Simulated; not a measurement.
A computed series for AlN: alloy series

The reference is AlN in the zinc blende structure (space group F-43m, No. 216; a = 4.403 Å).

The other end (x = 1) is GaN in the zinc blende structure (space group F-43m, No. 216): 11.77 Å³/atom, gap 1.54 eV; this end may not be an ambient phase.

Ga replaces a fraction x of Al; each row is one arrangement (x, atoms in the cell, starting space group or random), fully relaxed.

Computed with DFT with PBE, PAW potentials and a 420 eV plane-wave cutoff, scalar-relativistic without spin-orbit coupling, earlier PAW set.

```tsv
case	mixing energy	band gap	volume per atom
base	–	3.31 eV	10.67 Å³
x(Ga) = 0.25, 8 atoms, Amm2	+3 meV/atom	3.15 eV	10.93 Å³
x(Ga) = 0.25, 8 atoms, Pmm2	+2 meV/atom	3.15 eV	10.93 Å³
x(Ga) = 0.25, 8 atoms, R3m	+5 meV/atom	2.95 eV	[?]
x(Ga) = 0.333, 6 atoms, Imm2	+1 meV/atom	3.06 eV	[?]
x(Ga) = 0.667, 6 atoms, P3m1	+6 meV/atom	2.14 eV	[?]
x(Ga) = 0.667, 6 atoms, I-4m2	+3 meV/atom	2.24 eV	11.38 Å³
x(Ga) = 0.75, 8 atoms, Amm2	+4 meV/atom	2.03 eV	11.48 Å³
x(Ga) = 0.75, 8 atoms, R3m	+5 meV/atom	1.96 eV	11.48 Å³
x(Ga) = 0.75, 8 atoms, Cm	+2 meV/atom	[?]	11.48 Å³
```

Q: Some entries are withheld; estimate them.

A: 
- x(Ga) = 0.25, 8 atoms, R3m, volume per atom: 10.94 Å³
- x(Ga) = 0.333, 6 atoms, Imm2, volume per atom: 11.02 Å³
- x(Ga) = 0.667, 6 atoms, P3m1, volume per atom: 11.39 Å³
- x(Ga) = 0.75, 8 atoms, Cm, band gap: 2.05 eV

Each cell is one ordered arrangement of few atoms, which overstates ordering effects compared with a random alloy. Stability against distortions was not tested. This is not the structure that AlN has at room temperature and ambient pressure. This is not the structure that GaN has at room temperature and ambient pressure.
